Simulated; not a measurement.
ScSi (Cmcm, No. 63; cell taken from a computed entry) was calculated with PBE-D3(BJ) (PAW).

Settings: plane-wave cutoff 500 eV, scalar-relativistic PAW data made under PBE.

Computed at the level's own relaxed cell.

Problem. Estimate the volume per atom that the calculation returns.

Solution. 
- volume per atom = 17.47 Å³/atom

Note: the relaxation could not lower the start's symmetry, so the cell can be a saddle point above a distorted one.

The result took around 110 core-seconds (rough).

The program is a first-principles code.
